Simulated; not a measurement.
The starting structures come from a database of crystals and need not be the phases stable at ambient conditions.

 Where the default PAW files enter, the runs use the earlier of the program's two default sets.

# Evanescent states of Se (R-3, not sure to be the ambient phase, 6 atoms a cell, 25.2 Å³ an atom) along the normal of (101)

Computed with r2SCAN (plane waves, PAW).

No gap correction and no spin-orbit coupling.

Energies count from the valence-band top; κ is the least over a 6×6 mesh across the current.

```csv
E (eV),κ (1/Å),where
0.04,0.038,off Γ
0.12,0.095,off Γ
0.20,0.119,off Γ
0.28,0.132,off Γ
0.36,?,off Γ
0.44,?,off Γ
0.52,?,off Γ
0.60,?,off Γ
0.68,?,off Γ
0.76,?,off Γ
0.84,?,off Γ
0.92,?,off Γ
1.00,0.125,off Γ
1.08,0.116,off Γ
1.16,0.100,off Γ
1.24,0.071,off Γ
```

### Question
Fill in the missing entries.

### Answer

- 0.36, κ (1/Å): 0.140
- 0.44, κ (1/Å): 0.142
- 0.52, κ (1/Å): 0.144
- 0.60, κ (1/Å): 0.143
- 0.68, κ (1/Å): 0.142
- 0.76, κ (1/Å): 0.140
- 0.84, κ (1/Å): 0.136
- 0.92, κ (1/Å): 0.131
